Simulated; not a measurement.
Starting geometry of a relaxation of a model of amorphous Al28O43Sr, as a machine-learned potential (CHGNet) left it. It is a model cell: composition and starting density were chosen by hand, and all elements were melted together.

```xyz
72
Lattice="9.2744 0.0000 0.0000 0.0000 9.2744 0.0000 0.0000 0.0000 9.2744" Properties=species:S:1:pos:R:3 pbc="T T T"
Al     0.7069     1.8066     1.3150
Al     5.5356     2.4964     8.3322
Al     5.4998     2.4740     4.7885
Al     0.2929     0.1902     4.8877
Al     3.3175     0.5519     0.2917
Al     1.8759     4.4865     6.2186
Al     5.2839     2.5611     1.9570
Al     3.8806     4.5126     8.1686
Al     1.5491     4.4924     2.5290
Al     7.1024     5.0086     3.3291
Al     2.1035     7.0858     6.9272
Al     9.1241     3.2403     4.6052
Al     8.0242     1.9943     7.0235
Al     7.3710     0.2934     0.4915
Al     3.9872     6.2126     4.2335
Al     3.2406     6.4320     0.9228
Al     2.8002     2.2292     3.8633
Al     6.7435     7.3576     5.2984
Al     4.5148     8.5516     2.2449
Al     6.9210     4.4397     6.5162
Al     7.4972     0.5436     3.2129
Al     8.4727     6.7673     7.9613
Al     2.8649     8.9139     4.9716
Al     7.6354     3.8840     0.4632
Al     0.6785     0.3163     7.9787
Al     6.6604     7.0734     1.2908
Al     0.8563     4.6269     8.7859
Al     4.7259     0.3226     6.6547
O      3.9232     8.0093     3.8540
O      7.3658     7.8141     9.1020
O      8.6981     1.6190     4.0916
O      6.1683     1.6279     3.3711
O      5.0976     4.0681     6.9359
O      3.3687     6.2083     8.4113
O      4.9425     6.7667     1.4804
O      1.8448     2.7517     2.3273
O      1.6633     1.0537     9.2574
O      7.4663     6.2001     6.5282
O      6.3979     8.7607     2.0071
O      6.8162     3.8611     4.7490
O      0.0330     3.2276     0.5218
O      6.6108     4.0147     1.9194
O      3.9916     1.2815     5.2308
O      8.6904     3.5294     6.3033
O      4.4248     1.0280     8.2617
O      0.8505     5.6618     7.1528
O      5.8184     6.1561     4.2547
O      7.1239     3.3952     8.0934
O      1.6293     5.4131     0.9401
O      7.9629     8.4895     4.4211
O      4.1048     1.0371     1.8092
O      6.2565     1.6879     6.4611
O      3.0178     5.8373     5.7256
O      1.7158     3.3523     4.8775
O      2.2584     3.7579     7.8186
O      8.4282     5.3944     9.0812
O      6.4120     1.8073     0.6035
O      0.3251     1.0366     6.4227
O      8.3376     0.9248     8.4278
O      1.8464     0.6646     3.9155
O      3.0413     8.6656     6.7599
O      4.5382     3.5065     0.2294
O      7.7593     6.4008     2.4248
O      9.1863     4.5586     3.3923
O      1.2758     7.9019     5.1452
O      2.8370     5.7172     2.9336
O      0.6755     7.8603     7.9949
O      8.7475     0.5145     1.7580
O      4.2979     3.2077     3.5246
O      2.9511     8.2171     1.1240
O      5.6691     8.2555     6.2311
Sr     0.6639     7.4220     2.6734
```

Calculation: PBE, scalar-relativistic without spin-orbit coupling (plane waves to 420 eV, PAW). Sampling: the zone centre alone; Fermi-Dirac width 0.02 eV; no spin polarisation. The cell may change its volume and shape.

Bonds are counted up to Al-Al 2.66 Å, Al-O 2.36 Å, Al-Sr 3.42 Å, O-O 1.58 Å, O-Sr 3.13 Å, Sr-Sr 4.18 Å. Two cations that share two anions don't count as bonded, nor two that share one unless they lie closer than Al-Al 2.59 Å, Al-Sr 3.33 Å, Sr-Sr 4.07 Å.

What does the relaxation do?

The energy falls by 52 meV/atom in 29 steps, and the largest force component goes from 0.34 to 0.012 eV/Å. The run converged. The volume changes by +2.2 %, to 815.3 Å³ (the energy change holds a step of up to some meV/atom where a fresh plane-wave basis is taken at the new cell). Stress components of up to 0.0 GPa stay. Mean coordination at one set of cut-offs (metal atoms count anions alone where O, N, F or Cl are present): Al 4.71 to 4.68, O 3.28 to 3.21, Sr 9.00 to 7.00.

Which 12 atoms move most, and how (Å, apart from the cell's own change and a common shift)?


| atom | dx | dy | dz |
|---|---|---|---|
| O34 | 0.92 | -0.80 | 0.58 |
| O62 | -0.42 | -0.92 | -0.44 |
| Al11 | -0.56 | 0.14 | -0.64 |
| O45 | 0.41 | -0.70 | 0.26 |
| O52 | 0.39 | -0.30 | 0.54 |
| O48 | -0.53 | 0.34 | 0.20 |
| Al17 | -0.35 | 0.35 | -0.30 |
| O43 | 0.37 | -0.13 | 0.42 |
| O67 | -0.43 | 0.01 | -0.38 |
| O33 | -0.09 | -0.32 | -0.44 |
| Al8 | 0.10 | -0.53 | -0.06 |
| Al2 | 0.21 | -0.45 | 0.20 |
